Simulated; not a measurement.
The reference is LiF in the rock salt structure (space group Fm-3m, No. 225; a = 4.008 Å). Axes: x, y, z lie along the cube axes.

Calculations: DFT with PBEsol, PAW potentials and a 420 eV plane-wave cutoff, no SOC.

Base values:

| Item | Value |
|---|---|
| Gap character | direct at Γ |
| Band gap | 9.05 eV |

The change: uniaxial strain ε_zz = +2.00 %, all other strain components held at zero; the atoms relax in the strained cell.

Q: How does this affect the energy relative to the base?

A: The energy grows by 1.2 meV/atom.

Q: What happens to the gap character?

A: The gap character stays direct at Γ.

Q: Estimate the effect on the valence-band top at Γ.

A: The valence-band top at Γ (three highest levels, from the VBM) comes out as 0.00, -0.04, -0.04 eV.

Q: What does the calculation give for the band gap after the change?

A: The band gap drops by 0.204 eV to 8.84 eV.

No phonon test of stability was made. Labels are those of the standard path for the cell's own space group.
